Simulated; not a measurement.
Cost and result by functional for the adsorption energy of CO on the 1x1 (111) surface of ScAl3 (cut with top plane 3 Al + Sc), one in a 1x1 cell, started at the site 'hollow Al-Al-Sc over Al at depth 4.9 Å', in the program (plane waves, PAW). Single points on the PBE structure, on one kind of machine; costs are rough ratios of the slab run's core time (references not counted) to the cheapest single point. r2SCAN's cost holds its higher cutoff (500 against 420 eV). Differences are taken against r2SCAN for comparison alone: no measured value is at hand, so the table doesn't rank accuracy.

Host crystal: ScAl3, a metal or without a clear band gap (PBE).

Set-up: 18 atoms, 7.4 Å thick at the start under the adsorbate (thin: gaps and levels are the slab's own); mesh 6x6x1; 0.1 eV smearing; dipole correction on; 8 atoms held, the rest relaxed; start symmetry kept, larger cells not searched; no spin, no spin-orbit, no U, no dispersion correction. At the end it is bonded to Sc. In PBE it is, or lies within 0.03 eV of, the lowest of the starts that converged. These notes are the PBE run's. Adsorption energies are against CO(g). A negative adsorption energy means that the adsorbate is more stable on the surface than in its reference.

```csv
functional,relative cost,adsorption energy (eV),less r2SCAN (eV)
RPBE,1,-0.82,0.25
r2SCAN,2,-1.07,0.00
PBE (the relaxed run's value),–,-1.06,0.01
```

The values span 0.25 eV, while the single points' costs differ by a factor of roughly 2. Differences are of unrounded values.

The program is an electronic-structure code.
